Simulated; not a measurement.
Here is the system:

Host crystal: rock-salt TiN, a metal or without a clear band gap (PBE).

End structure of H on the 1x1 (100) surface of rock-salt TiN (cut with top plane N + Ti), one in a 2x2 cell, started at the site 'top Ti':

```yaml
crystal:
  lattice:
    - [6.00603, 0.00000, 0.00000]
    - [0.00000, 6.00603, 0.00000]
    - [0.00000, 0.00000, 25.50000]
  atoms:
    - { symbol: N, position: [0.00000, 0.00000, 0.37332] }
    - { symbol: N, position: [0.00000, 0.50000, 0.37332] }
    - { symbol: N, position: [0.50000, 0.00000, 0.37332] }
    - { symbol: N, position: [0.50000, 0.50000, 0.37332] }
    - { symbol: Ti, position: [0.25000, 0.25000, 0.37990] }
    - { symbol: Ti, position: [0.25000, 0.75000, 0.37990] }
    - { symbol: Ti, position: [0.75000, 0.25000, 0.37990] }
    - { symbol: Ti, position: [0.75000, 0.75000, 0.37990] }
    - { symbol: N, position: [0.25000, 0.25000, 0.45741] }
    - { symbol: N, position: [0.25000, 0.75000, 0.45741] }
    - { symbol: N, position: [0.75000, 0.25000, 0.45741] }
    - { symbol: N, position: [0.75000, 0.75000, 0.45741] }
    - { symbol: Ti, position: [0.00000, 0.00000, 0.45964] }
    - { symbol: Ti, position: [0.00000, 0.50000, 0.45964] }
    - { symbol: Ti, position: [0.50000, 0.00000, 0.45964] }
    - { symbol: Ti, position: [0.50000, 0.50000, 0.45964] }
    - { symbol: N, position: [0.00000, 0.00000, 0.54241] }
    - { symbol: N, position: [0.00000, 0.50000, 0.54298] }
    - { symbol: N, position: [0.50000, 0.00000, 0.54298] }
    - { symbol: N, position: [0.50000, 0.50000, 0.54270] }
    - { symbol: Ti, position: [0.24566, 0.24566, 0.54064] }
    - { symbol: Ti, position: [0.24566, 0.75434, 0.54064] }
    - { symbol: Ti, position: [0.75434, 0.24566, 0.54064] }
    - { symbol: Ti, position: [0.75434, 0.75434, 0.54064] }
    - { symbol: N, position: [0.25171, 0.25171, 0.62553] }
    - { symbol: N, position: [0.25171, 0.74829, 0.62553] }
    - { symbol: N, position: [0.74829, 0.25171, 0.62553] }
    - { symbol: N, position: [0.74829, 0.74829, 0.62553] }
    - { symbol: Ti, position: [0.00000, 0.00000, 0.62896] }
    - { symbol: Ti, position: [0.00000, 0.50000, 0.62083] }
    - { symbol: Ti, position: [0.50000, 0.00000, 0.62083] }
    - { symbol: Ti, position: [0.50000, 0.50000, 0.61956] }
    - { symbol: H, position: [0.00000, 0.00000, 0.69783] }
```

Set-up: 33 atoms, 6.5 Å thick at the start under the adsorbate (thin: gaps and levels are the slab's own); mesh 5x5x1; 0.1 eV smearing; dipole correction on; 16 atoms held, the rest relaxed; symmetry of the start imposed; no spin, no spin-orbit, no U, no dispersion correction. At the end it is bonded to Ti. In PBE it is, or lies within 0.03 eV of, the lowest of the starts that converged.

A negative adsorption energy means that the adsorbate is more stable on the surface than in its reference.

Question: Give the change of the step from the bottom to the top vacuum level, against the clean slab at the level PBE.

Answer: 1.57 eV

Question: Estimate the change of the work function that PBE returns for this input.

Answer: 1.62 eV

Question: What is the computed adsorption energy against ½ H2(g) (PBE)?

Answer: 0.33 eV

Question: What is the computed work function of the top face (PBE)?

Answer: 4.44 eV
